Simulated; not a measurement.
GeS2 (I-42d, No. 122, 6 atoms in the cell; start COD 1528803) was calculated with PBE (PAW).

Settings: plane-wave cutoff 520 eV, 10×10×10 k mesh, Fermi–Dirac smearing 0.01 eV, scalar-relativistic PAW data made under PBE.

Cell (relaxed at this level):

```cif
data_Ge2S4
_chemical_formula_sum 'S4 Ge2'
_space_group_name_H-M_alt 'P 1'
_space_group_IT_number 1
_cell_length_a 6.12518
_cell_length_b 6.12518
_cell_length_c 6.12518
_cell_angle_alpha 123.445
_cell_angle_beta 123.445
_cell_angle_gamma 84.130
loop_
_space_group_symop_operation_xyz
  'x, y, z'
loop_
_atom_site_label
_atom_site_type_symbol
_atom_site_fract_x
_atom_site_fract_y
_atom_site_fract_z
_atom_site_occupancy
S1 S 0.37500 0.34829 0.47329 1
S2 S 0.65171 0.12500 0.02671 1
S3 S 0.87500 0.90171 0.52671 1
S4 S 0.09829 0.62500 0.97329 1
Ge1 Ge 0.00000 0.00000 0.00000 1
Ge2 Ge 0.75000 0.25000 0.50000 1
```

Estimate the bulk modulus B0 that the calculation returns.


- bulk modulus B0 = 17.8 GPa

Note: the bulk modulus is −V dP/dV from two relaxed cells at ±2 % in volume; the relaxation could not lower the start's symmetry, so the cell can be a saddle point above a distorted one.

Static lattice: no zero-point or thermal effects.
